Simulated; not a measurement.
## What uniaxial stress, 0.5 GPa compression along z does to CuNi3N

Take CuNi3N in the anti-perovskite structure (space group Pm-3m, No. 221; a = 3.6843 Å; non-magnetic; a cell from a computed database, its experimental status unchecked) as the base. Axes: x, y, z lie along the cube axes.

The change: uniaxial stress, 0.5 GPa compression along z; all other stress components relax to zero.

Computed with PBEsol (PAW; 420 eV plane waves; scalar-relativistic without spin-orbit coupling). Γ-centred 13×13×13 mesh, Fermi–Dirac width 0.05 eV.

| quantity | base | changed | shift |
|---|---|---|---|
| volume per atom | 10.00 Å³ | 10.00 Å³ | -0.007 Å³ |
| shortest interatomic distance | 1.842 Å | 1.839 Å | -0.003 Å |
| energy relative to the base (free energy F) | 0 meV/atom | 0.0 meV/atom | 0.0 meV/atom |
| band gap | zero | zero | – |
| strain response (xx, yy, zz) (rough) | – | (+0.04, +0.04, −0.15) % | – |

Cost of the whole job for the changed cell (relaxation, final SCF and bands): very roughly 2.0 core-minutes.

Without a gap, meshes like the base's 13×13×13 leave anisotropic stresses uncertain by several tenths of a GPa, and small strain energies with them. Beyond what the load breaks, stability against distortions was not tested. Seeded moments were not kept for the base. All final runs are without spin polarisation.
